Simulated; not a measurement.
Cubic perovskite CsHgBr3 (idealised or unconfirmed structure), treated with PBEsol (plane waves, PAW).

Run with plane-wave cutoff 520 eV, 10×10×10 k mesh, Fermi–Dirac smearing 0.05 eV, scalar-relativistic PAW data made under PBE.

Energies at three volumes about the minimum:

| V (Å³/atom) | E − E_lowest (meV/atom) |
|---|---|
| 33.221 | 1.23 |
| 33.899 | 0.00 |
| 34.577 | 1.21 |

Fit a parabola by hand: where is the minimum, what lattice constant follows, and what is the bulk modulus?

Slopes: (0.00 − 1.23)/(33.899 − 33.221) = -1.814 and (1.21 − 0.00)/(34.577 − 33.899) = 1.785 meV/Å³. Curvature E″ = 2 × (1.785 − (-1.814))/(34.577 − 33.221) = 5.308 meV/Å⁶. From the middle of the first interval, the slope vanishes at V0 = 33.5600 − (-1.814)/5.308 = 33.902 Å³/atom. B = V0 E″ = 33.902 × 5.308 meV/Å³ × 0.1602 GPa per meV/Å³ = 28.8 GPa. With 5 atoms in the cube, a = (5 × 33.902)^(1/3) = 5.534 Å. The full Birch–Murnaghan fit to all volumes gives V0 = 33.889 Å³/atom and B0 = 28.8 GPa.

Note: the relaxation could not lower the start's symmetry, so the cell can be a saddle point above a distorted one.
